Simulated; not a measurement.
A working input for NaBr (Fm-3m, 2 atoms in the cell) (DFT, PBE, plane waves, default PAW files):

Input:
```yaml
# NaBr
crystal:
  lattice:
    - [0.000000, 3.027582, 3.027582]
    - [3.027582, 0.000000, 3.027582]
    - [3.027582, 3.027582, 0.000000]
  atoms:
    - { symbol: Na, position: [0.000000, 0.000000, 0.000000] }
    - { symbol: Br, position: [0.500000, 0.500000, 0.500000] }
kpoints:
  mp_grid: { grid: [9, 9, 9] }
hamiltonian:
  xc: pbe
  pseudopotentials: { kind: paw }
scf:
  occupations: { method: gaussian, width: 0.05 eV }
output:
  forces: true
  eigenvalues: true
  stress: true
```

The run converged in 8 iterations: free energy E − TS (on the zero of these files) -4272.7636 eV; top of the valence band (on the code's own zero) 1.13 eV; gap on the k-point mesh 4.04 eV; pressure -0.18 GPa. Each of these slips is then made, one at a time:

(1)
```diff
+  max_iter: 2
```

(2)
```diff
+  convergence: { dr2_threshold: 1.0e-02 eV }
```

Task: How does each altered input end?

Result: 
(1) An iteration limit that is too low. The run ended unconverged after 2 iterations.
```
did not converge after 2 iterations: dr2 = 5.83e-7 (threshold 1.00e-7), under the density mixer `msr1`, which `scf.mixing.algorithm: auto` chose by the deck's other keys (type `scf.mixing.algorithm: msr1` to keep it); raise `scf.max_iter`, which need not help a stalled SCF, or adjust the mixing (`scf.mixing`) or, under a smearing, its width (`scf.o [...]
```

(2) A convergence threshold that is too loose. The run converged in 6 iterations, and against the sound input the free energy hardly moves (within 1 meV/atom), the pressure stays at -0.18 GPa and the gap on the mesh hardly changes (4.039 to 4.038 eV). The full log also holds (shortened here): “iter 2 did not close the SCF: its close was put off for the readings that it lacked (scf_convergence_deferred on its scf_iter line)” and “iter 3 did not close the SCF: its close was put off for the readings that it lacked (scf_convergence_deferred on its scf_iter line)”.

The starting cell comes from a database of computed structures (which also holds hypothetical and non-ambient phases and stackings), without a prior relaxation at this level. Its lattice was rescaled by a random factor within 2.5 % of one. The program's pressure includes its estimate of the finite-basis (Pulay) stress.

Left out of this page: 2 runs of the series outside the window shown, repeating another row's setting, or not comparable; 1 run of the series on a method kept out of this collection.
